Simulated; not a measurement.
Interstitial H in zinc-blende BP, relaxed from 4 sites or starts (bond centre of B and P, 1.97 Å; void with 4P nearest; void with 4B nearest; bound to P, open side); at each charge the lowest end counts.

Level of theory: PBE, PAW (plane waves to 420 eV). Set-up: 64-site cell; 2×2×2 shifted k-points; host gap 1.25 eV; charged states image-corrected; not converged in cell size; flagged in the runs: for some of the defects a doubtful potential alignment, a strain field that reaches the edge of the cell.

| charge | neighbours at the lowest end (Å) | corrected energy + q E_VBM, against the first (eV) |
|---|---|---|
| +1 | B 1.29, P 1.50, P 2.15, B 2.48, B 2.48, P 2.69, P 2.69 | 0.00 |
| 0 | B 1.24, P 1.58, P 2.48, P 2.48, P 2.48 | 0.57 |

Charges from +1 to −1 were run. Charge −1 is left out, since its defect level lies within 0.1 eV of a band edge or past it, so whether it is stable near the conduction band stays open. Between the other two, the lines E(q) + q E_F give the stable charge, which changes above the valence-band maximum at (+1/0) at 0.57 eV.
